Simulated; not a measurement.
Start of a relaxation of In-slab on MoS2 (a run towards one local minimum of the spacing) (MoS2 trigonal-prismatic (1H); the planes next to the gap being S below and In above; layers strained to one cell):

```yaml
crystal:
  lattice:
    - [5.46286, 0.00000, 0.00000]
    - [-2.73143, 4.73097, 0.00000]
    - [0.00000, 0.00000, 32.16100]
  atoms:
    - { symbol: S, position: [0.33333, 0.00000, 0.27984] }
    - { symbol: S, position: [0.66667, 0.66667, 0.27984] }
    - { symbol: S, position: [0.00000, 0.33333, 0.27984] }
    - { symbol: Mo, position: [0.33333, 0.33333, 0.32835] }
    - { symbol: Mo, position: [0.66667, 0.00000, 0.32835] }
    - { symbol: Mo, position: [0.00000, 0.66667, 0.32835] }
    - { symbol: S, position: [0.33333, 0.00000, 0.37685] }
    - { symbol: S, position: [0.66667, 0.66667, 0.37685] }
    - { symbol: S, position: [0.00000, 0.33333, 0.37685] }
    - { symbol: In, position: [0.33333, 0.33333, 0.46703] }
    - { symbol: In, position: [0.66667, 0.00000, 0.46703] }
    - { symbol: In, position: [0.00000, 0.66667, 0.46703] }
    - { symbol: In, position: [0.66667, 0.66667, 0.55140] }
    - { symbol: In, position: [0.00000, 0.33333, 0.55140] }
    - { symbol: In, position: [0.33333, 0.00000, 0.55140] }
    - { symbol: In, position: [0.66667, 0.33333, 0.63577] }
    - { symbol: In, position: [0.00000, 0.00000, 0.63577] }
    - { symbol: In, position: [0.33333, 0.66667, 0.63577] }
    - { symbol: In, position: [0.33333, 0.33333, 0.72015] }
    - { symbol: In, position: [0.66667, 0.00000, 0.72015] }
    - { symbol: In, position: [0.00000, 0.66667, 0.72015] }
```

Calculation: PBE+D3(BJ) (plane waves to 420 eV, PAW). Scalar-relativistic, without spin–orbit coupling; the runs are not spin-polarised. Its k-point mesh 9×9×1, Fermi–Dirac width 0.05 eV. A dipole correction is on.

Held fixed: the whole cell; x and y of atoms 16, 17, 18, 19, 20, 21 are held; free forces relaxed under 0.012 eV/Å.

### Question
What does it relax into, and how much energy is released?

### Answer
The energy falls by 0.175 eV, and the end has space group P3m1, which the start had and the run cannot lower; the largest move of an atom within the cell is 0.394 Å (In20).

```yaml
crystal:
  lattice:
    - [5.46286, 0.00000, 0.00000]
    - [-2.73143, 4.73097, 0.00000]
    - [0.00000, 0.00000, 32.16100]
  atoms:
    - { symbol: S, position: [0.33333, 0.00000, 0.27264] }
    - { symbol: S, position: [0.66667, 0.66667, 0.27264] }
    - { symbol: S, position: [0.00000, 0.33333, 0.27264] }
    - { symbol: Mo, position: [0.33333, 0.33333, 0.32136] }
    - { symbol: Mo, position: [0.66667, 0.00000, 0.32136] }
    - { symbol: Mo, position: [0.00000, 0.66667, 0.32136] }
    - { symbol: S, position: [0.33333, 0.00000, 0.37033] }
    - { symbol: S, position: [0.66667, 0.66667, 0.37033] }
    - { symbol: S, position: [0.00000, 0.33333, 0.37033] }
    - { symbol: In, position: [0.33333, 0.33333, 0.46538] }
    - { symbol: In, position: [0.66667, 0.00000, 0.46538] }
    - { symbol: In, position: [0.00000, 0.66667, 0.46538] }
    - { symbol: In, position: [0.66667, 0.66667, 0.55418] }
    - { symbol: In, position: [0.00000, 0.33333, 0.55418] }
    - { symbol: In, position: [0.33333, 0.00000, 0.55418] }
    - { symbol: In, position: [0.66667, 0.33333, 0.64311] }
    - { symbol: In, position: [0.00000, 0.00000, 0.64311] }
    - { symbol: In, position: [0.33333, 0.66667, 0.64311] }
    - { symbol: In, position: [0.33333, 0.33333, 0.73240] }
    - { symbol: In, position: [0.66667, 0.00000, 0.73240] }
    - { symbol: In, position: [0.00000, 0.66667, 0.73240] }
```
